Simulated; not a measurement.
Take CsSnI$_{3}$ in the cubic perovskite structure (space group Pm-3m, No. 221; a = 6.271 Å) as the base. Axes: x, y, z lie along the cube axes.

All numbers come from Kohn–Sham DFT with the PBE functional, run with PAW and 420 eV plane waves, without spin-orbit coupling.

For the base:

| Item | Result |
|---|---|
| Band gap | 0.45 eV |

Modification: tensile biaxial strain of 0.60 % in the plane normal to [001], as in epitaxy on a mismatched substrate; the out-of-plane cell vector and the atoms relax.

Q: What does the calculation give for the out-of-plane strain after the change?

A: The out-of-plane strain is +0.12 %.

Q: Predict the new band gap.

A: The band gap grows by 0.045 eV, from 0.45 eV to 0.50 eV.

With I present, leaving out spin-orbit coupling can change the band edges. Stability against distortions was not tested. Many cubic perovskites are stable only at high temperature; tilts and polar distortions were not tested.
